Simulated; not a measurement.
Base system: CdS in the zinc blende structure (space group F-43m, No. 216; a = 5.9266 Å).

Perturbation: cell and atoms relaxed at a pressure of 7 GPa.

Levels (PAW): PBE (420 eV, no spin-orbit coupling); r2SCAN (500 eV, no spin-orbit coupling); HSE06 (420 eV, no SOC); PBE+SOC (420 eV, spin-orbit coupling included).

One geometry, relaxed with PBE, under each level:

Notes on the quantities. hole mass: degenerate bands, along [100].

The valence-band top lists the three highest levels at Γ (Kramers pairs under SOC), from the VBM.

| level | band gap | lowest conduction level above the VBM at special points | valence-band top at Γ | electron mass | hole mass | pressure |
|---|---|---|---|---|---|---|
| PBE | 1.26 eV | Γ 1.26 eV; L 3.09 eV; X 3.46 eV; K 4.22 eV | 0.00, 0.00, 0.00 eV | 0.13 mₑ (at Γ) | 0.14, 0.71, 0.71 mₑ (at Γ) | 70.0 kbar |
| r2SCAN | 1.72 eV | Γ 1.72 eV; L 3.56 eV; X 3.76 eV; K 4.58 eV | – | 0.16 mₑ (at Γ) | 0.17, 0.71, 0.71 mₑ (at Γ) | 56.7 kbar |
| HSE06 | 2.29 eV | Γ 2.29 eV; L 4.20 eV; X 4.36 eV | – | – | – | – |
| PBE+SOC | 1.25 eV | Γ 1.25 eV; L 3.07 eV; X 3.44 eV; K 4.20 eV | 0.00, 0.00, -0.04 eV | 0.13 mₑ (at Γ) | 0.18, 0.92 mₑ (at Γ) | 69.3 kbar |

Single points use the geometry relaxed with PBE. Their cutoffs differ, which shifts pressures a little. Differences between runs with and without spin-orbit coupling are approximate. Load acts through the strain it causes; cell and atoms are relaxed under it. Effective masses come from finite differences of ±0.01 Å⁻¹. Stability against distortions was not tested. Tetrahedral semiconductors of this kind turn to denser phases somewhere between about 1 and 50 GPa; those were not computed, so compressed cells here can lie past the real transition.
